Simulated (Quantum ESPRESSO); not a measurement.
**Refining one setting for a (110) slab of Ag (cut from a parent of space group no. 225; 16 atoms in the cell)**

```
CELL_PARAMETERS angstrom
      4.07440     0.00000     0.00000
      0.00000     5.76207     0.00000
      0.00000     0.00000    22.15780
ATOMIC_POSITIONS crystal
  Ag 0.00000 0.62500 0.33627
  Ag 0.50000 0.37500 0.27078
  Ag 0.50000 0.87500 0.27078
  Ag 0.00000 0.12500 0.33627
  Ag 0.00000 0.12500 0.46725
  Ag 0.50000 0.87500 0.40176
  Ag 0.50000 0.37500 0.40176
  Ag 0.00000 0.62500 0.46725
  Ag 0.00000 0.62500 0.59824
  Ag 0.50000 0.37500 0.53275
  Ag 0.50000 0.87500 0.53275
  Ag 0.00000 0.12500 0.59824
  Ag 0.00000 0.12500 0.72921
  Ag 0.50000 0.87500 0.66373
  Ag 0.50000 0.37500 0.66373
  Ag 0.00000 0.62500 0.72921
```

Method of the run: PBE, PSlibrary ultrasoft (PBE) pseudopotentials (plane waves; Quantum ESPRESSO).

The starting cell comes from a database of computed structures (which also holds hypothetical and non-ambient phases and stackings), without a prior relaxation at this level. The slab is cut from that crystal, and its faces are unrelaxed. Its lattice was rescaled in the plane by a random factor within 2.5 % of one. Without a gap this mesh is coarse (it stands for a supercell whose shortest in-plane vector is 17 Å).

Held fixed: ecutwfc = 50 Ry; ecutrho = 300 Ry; occupations = smearing; smearing = methfessel-paxton; degauss = 0.0073499 Ry; mixing_mode = local-TF; potentials = {Ag: Ag.pbe-n-rrkjus_psl.1.0.0.UPF}; tefield = true; dipfield = true; edir = 3; emaxpos = 0.97; eopreg = 0.05; eamp = 0; conv_thr = 1e-10 Ry; mixing_beta = 0.2.

ΔF is the free energy per atom less that of the last row (automatic 5 3 1 0 0 0).

| K_POINTS | ΔF (meV/atom) | largest force (eV/Å) | k-points | plane waves |
|---|---|---|---|---|
| automatic 1 1 1 0 0 0 | 190.3 | 0.766 | 1 | 20935 |
| automatic 2 1 1 0 0 0 | 344.6 | 0.547 | 2 | 20966 |
| automatic 2 2 1 0 0 0 | 6.9 | 0.399 | 4 | 21040 |
| automatic 3 2 1 0 0 0 | 51.5 | 0.161 | 4 | 21040 |
| automatic 5 3 1 0 0 0 | 0.00 | 0.367 | 8 | 20990 |

Largest force within 0.005 eV/Å of the last row: only the last setting itself: the one before it still differs by 0.21 eV/Å, so the series does not show convergence to this tolerance.

Energy within 0.5 meV/atom of the last row: only the last setting itself: the one before it still differs by 51 meV/atom, so the series does not show convergence to this tolerance.
